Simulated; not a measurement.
Input and output of a self-consistent single point for SiS2 (Ibam, 6 atoms in the cell) (unnamed code).

Computed with HSE06, PAW files made with PBE (plane waves; the unnamed code).

```
CELL_PARAMETERS angstrom
     -2.82582     4.82697     2.72719
      2.82582    -4.82697     2.72719
      2.82582     4.82697    -2.72719
ATOMIC_POSITIONS crystal
  Si 0.75000 0.75000 0.00000
  Si 0.25000 0.25000 0.00000
  S  0.88475 0.79856 0.68331
  S  0.11525 0.20144 0.31669
  S  0.61525 0.29856 0.91381
  S  0.38475 0.70144 0.08619
```

Reference input (self-consistent single point, DFT, HSE06, plane waves, PAW files made with PBE): basis.ecutwfc = 420 eV; kpoints.mp_grid.grid = 4 4 4; kpoints.mp_grid.shift = 0.5 0.5 0.5; hamiltonian.xc = hse06; hamiltonian.pseudopotentials = {kind: paw} (the program's default PAW files); scf.occupations.method = fixed. This run's input differs from it in these lines:

Unnamed-code input:
```diff
@@ -16,3 +16,3 @@
 kpoints:
-  mp_grid: { grid: [4, 4, 4], shift: [0.5, 0.5, 0.5] }
+  mp_grid: { grid: [3, 3, 3], shift: [0.5, 0.5, 0.5] }
 hamiltonian:
```

The program printed (abridged):

```
   [... inner SCF lines left out ...]
SCF 1 stopped early in 5 iterations: F = -4883.668185 eV  dr2 = 6.50e-5
Functional: x = pbe(κ = 0.804, μ = 0.2195149727645171) + 0.25 (exact − pbe) at short range (hse, ω = 0.20786987370883472 Å⁻¹), c = pbe(β = 0.06672455060314922); HSE06 as pw.x's `hse` composes it (authors' and Libxc's form: `xc: wpbeh`)
Exchange kernel: α = 0.2500, screened, ω = 0.2079 Å⁻¹, Wigner–Seitz truncation, v(0) = 1037.7808 eV·Å³, q-mesh 3×3×3, nearest image of the exchange supercell L = 16.36 Å, pair-density grid 24×24×24, without the augmentation charges, whose exchange [...]
SCF 2 stopped early in 6 iterations: F = -4887.069645 eV  dr2 = 2.73e-7
hybrid outer 1: dexx = +1.001e-2 eV, tail = 5.88e-6 eV
Exchange kernel: α = 0.2500, screened, ω = 0.2079 Å⁻¹, Wigner–Seitz truncation, v(0) = 1037.7808 eV·Å³, q-mesh 3×3×3, nearest image of the exchange supercell L = 16.36 Å, pair-density grid 24×24×24, without the augmentation charges, whose exchange [...]
SCF 3 converged in 3 iterations: F = -4887.069589 eV  dr2 = 3.07e-9
hybrid outer 2: dexx = +1.389e-7 eV, tail = 7.91e-9 eV, Δε = 3.99e-4 eV (about 1.65e-5 eV left of the loop's levels), ΔF = 5.60e-4 eV/Å (tail 1.73e-4)
hybrid SCF converged: 2 outer / 9 inner (+5 warm-up), last move |dexx| = 1.39e-7 eV, tail = 7.91e-9 eV
Stability not checked (fock_operator)
Free energy (F): -4887.069589 eV
Frozen-core exchange: fock
Internal energy: -4887.069589 eV  (E = F + TS)
E sigma→0 (E₀):  -4887.069589 eV
Fermi energy:    2.052398 eV
--- Forces (eV/Å), atoms counted from 1 ---
  atom   1  Si     0.00000000     0.00000000    -0.00000000
  atom   2  Si    -0.00000000     0.00000000     0.00000000
  atom   3  S     -0.58722762    -0.56663917    -0.00000000
  atom   4  S      0.58722762     0.56663917     0.00000000
  atom   5  S     -0.58722762     0.56663917    -0.00000000
  atom   6  S      0.58722762    -0.56663917     0.00000000
--- Stress (GPa, compression-positive) ---
        3.805061      -0.000000      -0.000000
       -0.000000       3.795362       0.000000
       -0.000000       0.000000       5.377887
  P = ⅓ Tr σ = 4.3261 GPa (43.261 kbar)
  The stress holds the Pulay correction. Without it, at fixed plane waves, as pw.x and ABINIT print it: P = 4.3021 GPa
```

The run converged, with 14 iterations in all over 3 SCF loops. Against the reference run the free energy stays essentially unchanged (within 1 meV/atom), the pressure stays at 4.33 GPa, the largest force moves little (0.820 to 0.816 eV/Å) and the gap on the mesh goes from 4.088 to 4.323 eV.

The starting cell comes from a database of computed structures (which also holds hypothetical and non-ambient phases and stackings), without a prior relaxation at this level. Its lattice was rescaled by a random factor within 2.5 % of one. With a pressure of about 4 GPa the cell is away from its equilibrium volume at this level. The unnamed code's pressure includes its estimate of the finite-basis (Pulay) stress. Another mesh or the band path of this cell gives a smaller gap, so this value is not converged in the mesh.
